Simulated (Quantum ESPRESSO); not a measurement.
How far to go with the plane-wave cutoff: FePt (P4mm, 2 atoms in the cell)

```
FePt
1.0
    2.73360     0.00000     0.00000
    0.00000     2.73360     0.00000
    0.00000     0.00000     3.72855
Fe Pt
1 1
Direct
  0.00000   0.00000   0.01341
  0.50000   0.50000   0.50000
```
Moments meant for the start (each program seeds them in its own way; μB, in the order of the atoms Fe Pt): 3.0 0.0.

Computed with PBE, PSlibrary PAW (PBE) pseudopotentials (plane waves; Quantum ESPRESSO 7.5).

Base settings: ecutwfc = 55 Ry; ecutrho = 550 Ry; occupations = smearing; smearing = gaussian; degauss = 0.0073499 Ry; nspin = 2; potentials = {Fe: Fe.pbe-n-kjpaw_psl.1.0.0.UPF, Pt: Pt.pbe-n-kjpaw_psl.1.0.0.UPF}; K_POINTS = automatic 4 4 3 0 0 0; conv_thr = 1e-10 Ry; mixing_beta = 0.5.

Moved along: ecutrho.

The second cell is the first with its lattice scaled by 0.98.

The mesh stays at the base's, so the ladder's end is converged at best in this setting alone.

Only quantities that move along the ladder and can be compared are tabulated.

The magnetic state is not the same in all runs (site moments differ, or a search went on to a lower state), so steps between rows are not convergence errors alone.

The count of work is k-points × plane waves × bands × iterations; it is no time. Core times come from one kind of shared machine, to one figure; runs under 30 s give none.

The starting cell has typed, rounded lattice constants, without a prior relaxation at this level. Its lattice was rescaled by up to half a per cent. One atom was moved a little off its site on purpose. The magnetic order is the one reached from the typed start; others were not searched systematically. Without a gap this mesh is coarse (it stands for a supercell whose shortest vector is 11 Å).

```tsv
ecutwfc	free energy less the last step's (meV/atom)	energy of the compressed cell less the first (meV/atom)	pressure (GPa)	largest difference of a force vector from the last step's (eV/Å)	net moment (μB/atom)	count of work / last	core time / last (rough)
19 Ry	3642.48	-22.37	-171.01	0.068	1.470	0.068	–
22 Ry	1396.09	34.17	-78.70	0.037	1.630	0.056	–
25 Ry	485.60	60.74	-31.51	0.037	1.645	0.071	–
28 Ry	172.62	46.38	-11.10	0.001	1.655	0.096	0.2
30 Ry	86.57	48.38	-4.29	0.000	1.655	0.10	–
33 Ry	40.29	47.38	0.45	0.003	1.660	0.13	0.3
38 Ry	27.38	47.93	1.93	0.000	1.660	0.16	0.3
44 Ry	17.91	47.26	1.49	0.001	1.660	0.17	0.3
50 Ry	7.47	47.25	1.63	0.000	1.660	0.22	0.3
55 Ry	3.59	47.09	1.94	0.000	1.660	0.26	0.4
61 Ry	2.80	47.11	2.09	0.000	1.660	0.30	0.4
66 Ry	2.60	47.09	2.05	0.000	1.660	0.34	0.5
74 Ry	1.50	47.04	2.00	0.000	1.660	0.40	0.5
82 Ry	0.64	47.00	2.04	0.000	1.660	0.50	0.6
96 Ry	0.42	46.99	2.07	0.000	1.660	0.63	0.7
110 Ry	0.15	46.97	2.06	0.000	1.660	0.76	0.8
132 Ry	0.00	46.97	2.07	0.000	1.660	1.0	1
```

Coarsest ecutwfc that holds the pressure within 0.2 GPa of the last step, with all finer ones: 55 Ry, at 0.26 of the last step's count of work and about 0.4 of the last step's time; the step before is off by 0.44 GPa.

Coarsest ecutwfc that holds the forces within 0.01 eV/Å of the last step, with all finer ones: 28 Ry, at 0.096 of the last step's count of work and about 0.2 of the last step's time; the step before is off by 0.037 eV/Å.

Coarsest ecutwfc that holds the energy of the compressed cell less the first within 0.5 meV/atom of the last step, with all finer ones: 44 Ry, at 0.17 of the last step's count of work and about 0.3 of the last step's time; the step before is off by 0.96 meV/atom.

The energy difference between the two cells stays within 1 meV/atom of the last step's from 33 Ry on, the total only from 82 Ry on: much of the error is common to both cells and cancels.

Two neighbours can agree and both be off: 61 Ry and 66 Ry differ by 0.20 meV/atom in the free energy, yet lie about 2.6 meV/atom from the last step.

At the lowest cutoff the pressure lies 173 GPa under the last step's, the usual sign of Pulay stress in an incomplete plane-wave basis.
